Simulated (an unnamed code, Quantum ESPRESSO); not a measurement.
A Quantum ESPRESSO input for a self-consistent single point of LaPt₂ (Fd-3m, 6 atoms in the cell) (DFT, PBEsol, plane waves, GBRV 1.5 ultrasoft (PBESOL) pseudopotentials):

```fortran
&CONTROL
 calculation = 'scf',
 prefix = 'scf',
 outdir = './tmp',
 pseudo_dir = './',
 tprnfor = .true.,
 tstress = .true.,
/
&SYSTEM
 ibrav = 2,
 A = 7.8326160000,
 nat = 6,
 ntyp = 2,
 ecutwfc = 40,
 ecutrho = 320,
 occupations = 'smearing',
 smearing = 'gaussian',
 degauss = 0.0147,
/
&ELECTRONS
 conv_thr = 1.0d-10,
 mixing_beta = 0.7,
/
ATOMIC_SPECIES
La   138.9055  la_pbesol_v1.uspp.F.UPF
Pt   195.0840  pt_pbesol_v1.4.uspp.F.UPF
ATOMIC_POSITIONS {angstrom}
La   -3.9163080000    3.9163080000    3.9163080000
La   -5.8744620000    5.8744620000    5.8744620000
Pt   -0.9790770000    0.9790770000    0.9790770000
Pt   -2.9372310000    0.9790770000    2.9372310000
Pt   -2.9372310000    2.9372310000    0.9790770000
Pt   -0.9790770000    2.9372310000    2.9372310000
K_POINTS {automatic}
7 7 7  0 0 0
```

**Question.** Translate this input to the unnamed code.

**Answer.** One input that does it (others would too):

Unnamed-code input:
```yaml
crystal:
  lattice:
    - [0.000000, 3.916308, 3.916308]
    - [3.916308, 0.000000, 3.916308]
    - [3.916308, 3.916308, 0.000000]
  atoms:
    - { symbol: La, position: [0.500000, 0.500000, 0.500000] }
    - { symbol: La, position: [0.750000, 0.750000, 0.750000] }
    - { symbol: Pt, position: [0.125000, 0.125000, 0.125000] }
    - { symbol: Pt, position: [0.625000, 0.125000, 0.125000] }
    - { symbol: Pt, position: [0.125000, 0.125000, 0.625000] }
    - { symbol: Pt, position: [0.125000, 0.625000, 0.125000] }
basis:
  ecutwfc: 420.0 eV
kpoints:
  mp_grid: { grid: [7, 7, 7] }
hamiltonian:
  xc: pbesol
  pseudopotentials: { paw: { folder: ./paw }, kind: paw }
scf:
  occupations: { method: gaussian, width: 0.2 eV }
output:
  forces: true
  eigenvalues: true
  stress: true
```

Basis settings and potentials, where a program has them, do not carry over. This input uses DFT, PBEsol, plane waves, PAW files made with PBE. Both were run: pressure -5.50 GPa in Quantum ESPRESSO and -4.99 in the unnamed code. The unnamed code's pressure is the one without its finite-basis correction.

On the unnamed code: the starting cell comes from a database of computed structures (which also holds hypothetical and non-ambient phases and stackings), without a prior relaxation at this level. Its lattice was rescaled by a random factor within 2.5 % of one. Spin polarisation is off. With a pressure of about -5 GPa the cell is away from its equilibrium volume at this level.

On Quantum ESPRESSO: the starting cell comes from a database of computed structures (which also holds hypothetical and non-ambient phases and stackings), without a prior relaxation at this level. Its lattice was rescaled by a random factor within 2.5 % of one. Spin polarisation is off. With a pressure of about -6 GPa the cell is away from its equilibrium volume at this level.
